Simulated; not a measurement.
The reference is ZnGeP2 in the chalcopyrite structure (space group I-42d, No. 122; a = 5.374 Å, c = 10.625 Å). Axes: x, y, z lie along a, b, c of the conventional cell.

The values are results of LDA, no spin-orbit coupling, not measurements.

It is then changed as follows: an isotropic linear strain of −2.25 %, atoms relaxed at fixed cell.

Q: Predict the stress tensor and what it implies for the stiffness.

A: Stress of the strained cell less that of the base (GPa, compression positive):
```
   7.08    0.00    0.00
   0.00    7.08    0.00
   0.00    0.00    7.08
```

Then B = −ΔP/(ΔV/V₀) with ΔV/V₀ = -0.0660 gives secant stiffness values (nonlinear terms included at this strain): B (at held cell shape, above the free-shape value) ≈ 107 GPa.

As a check, the harmonic strain energy −½ V₀ Δσ:ε is 29 meV/atom; the computed energy rise is 26 meV/atom.

No phonon test of stability was made.
